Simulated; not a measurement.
Starting structure for H on the 1x1 (111) surface of fcc Pt, one in a 1x1 cell, started at the site 'hollow Pt-Pt-Pt over Pt at depth 4.6 Å'.

```
CELL_PARAMETERS angstrom
      2.80721     0.00000     0.00000
     -1.40361     2.43112     0.00000
      0.00000     0.00000    26.00000
ATOMIC_POSITIONS crystal
  Pt 0.33333 0.66667 0.36788
  Pt 0.66667 0.33333 0.45641
  Pt 0.00000 0.00000 0.54359
  Pt 0.33333 0.66667 0.63212
  H  0.66667 0.33333 0.66212
```

Calculation: PBE (plane waves to 420 eV, PAW).

Model: 5-atom slab, 6.9 Å thick at the start under the adsorbate (thin: gaps and levels are the slab's own), 12x12x1 mesh, Fermi-Dirac 0.1 eV, dipole correction, 2 atoms held, the rest relaxed; symmetry of the start imposed; no spin, no spin-orbit, no U, no dispersion correction. Held atoms (counted from 1): 1, 2.

Which atoms move most when this structure relaxes, how far, and what energy is gained?

the energy falls by 0.055 eV. At the end it is bonded to 3 Pt. In PBE it is, or lies within 0.03 eV of, the lowest of the starts that converged. Moves over a fifth of the largest (Å, atoms counted from 1):

| atom | Δx | Δy | Δz |
|---|---|---|---|
| H5 | 0.00 | 0.00 | 0.22 |
| Pt4 | 0.00 | 0.00 | 0.10 |

Path of the relaxation:

| step | E − E_final (eV) | largest force component (eV/Å) |
|---|---|---|
| 1 | 0.055 | 0.602 |
| 2 | 0.007 | 0.348 |
| 3 | 0.000 | 0.050 |
| 4 | 0.000 | 0.002 |
